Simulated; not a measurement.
Base system: a 15-atom supercell of BaTiO₃ (space group P4mm, No. 99; a = 3.985 Å, c = 4.204 Å) at its relaxed geometry.

(Cell as relaxed with PBE.)

Levels (PAW, earlier PAW set): PBE (420 eV, no SOC); PBEsol (420 eV, no spin-orbit coupling).

Each level relaxes its own structure.

One thing is altered: one O atom is added in an open site, starting 1.85 Å from the nearest host atom, atoms relaxed at fixed cell, starting from a slightly rattled geometry.

```csv
quantity,PBE,PBEsol
pressure,9.6 GPa,?
largest displacement of a host atom from its site in the perfect cell,0.37 Å,?
final site of the added atom,1 O at 1.44 Å and 1 Ti at 1.90 Å and 2 Ba at 2.47–2.55 Å,?
```

Predict the PBEsol column.


- pressure, PBEsol: 10.6 GPa
- largest displacement of a host atom from its site in the perfect cell, PBEsol: 0.34 Å
- final site of the added atom, PBEsol: 1 O at 1.41 Å and 1 Ti at 1.87 Å and 2 Ba at 2.41–2.47 Å

PBE's pressure lies 1.0 GPa below PBEsol's; PBE's largest displacement of a host atom from its site in the perfect cell lies 0.036 Å above PBEsol's; both put the added atom in the same kind of site, bound to one host O, with somewhat shorter distances in PBEsol's smaller cell. Neither level is exact; PBEsol is the comparison here, not a measurement.

In so small a cell the defect repeats every few ångströms: this is an ordered compound, not a dilute defect. Starting moments died away, wholly or in part, for O interstitial (started 1.85 Å from the nearest host atom) and O interstitial (started 1.75 Å from the nearest host atom); another magnetic solution may exist. Spin-polarised in the final run: PBE O interstitial (started 1.85 Å from the nearest host atom) and PBEsol O interstitial (started 1.75 Å from the nearest host atom); the other runs are not.
